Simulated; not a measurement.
# Element substitutions in Ga

The reference is Ga (space group Cmce, No. 64).

```xyz
4
Lattice="2.2873 -3.8700 0.0000 2.2873 3.8700 0.0000 0.0000 0.0000 4.5877" Properties=species:S:1:pos:R:3 pbc="T T T"
Ga     2.2873     2.6600     4.2103
Ga     2.2873    -2.6600     0.3774
Ga     2.2873     1.2099     1.9164
Ga     2.2873    -1.2099     2.6713
```

Each row replaces one element on all its sites; cell and atoms are relaxed.

Computed with PBE (PAW; 420 eV plane waves; without spin-orbit coupling).

```json
[
 {"variant": "base", "volume per atom": "20.30 Å³", "space group": "Cmce (No. 64)"},
 {"variant": "Ga → B", "volume per atom": "6.38 Å³", "space group": "Cmce (No. 64)"},
 {"variant": "Ga → Ge", "volume per atom": "19.95 Å³", "space group": "Pm-3m (No. 221)"},
 {"variant": "Ga → Ni", "volume per atom": "11.97 Å³", "space group": "I4/mmm (No. 139)"}
]
```

The magnetic state is the one reached from the starting moments; the real material's order can differ, and small cells can't hold many antiferromagnetic ones. No phonon test of stability was made. As relaxed here, B, Ge and Ni are hypothetical phases, not in the database extracts checked.
